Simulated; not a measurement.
Consider ZrSe₂ in the CdI2 type structure (space group P-3m1, No. 164; layered, stacked along the Cartesian z axis).

```yaml
crystal:
  lattice:
    - [3.66191, 0.00000, 0.00000]
    - [-1.83095, 3.17131, 0.00000]
    - [0.00000, 0.00000, 5.84167]
  atoms:
    - { symbol: Zr, position: [0.00000, 0.00000, 0.00000] }
    - { symbol: Se, position: [0.33333, 0.66667, 0.27503] }
    - { symbol: Se, position: [0.66667, 0.33333, 0.72497] }
```

All numbers come from PBEsol-D3(BJ) (PAW, no SOC).

For the base:

The c/a ratio is 1.595, the gap character comes out as absent and the lattice parameter a is 3.662 Å. The band gap is zero.

Now apply this change: S takes the place of Se on all its sites, then cell and atoms are relaxed.

**Question.** What does the calculation give for the c/a ratio, valence-band top at Γ, gap character, lattice parameter a and band gap after the change?

**Answer.** The c/a ratio falls by 0.047 (1.595 → 1.548); the valence-band top at Γ (three highest levels, from the VBM) is 0.00, -0.35, -0.35 eV; the gap character becomes indirect, Γ → L (base: absent); the lattice parameter a shrinks by 0.084 Å to 3.578 Å; the band gap goes from zero to 0.29 eV.

Whether these cells are dynamically stable was not tested. All final runs are without spin polarisation. The zero or small gap of ZrS2 and ZrSe2 can change with the level of theory.
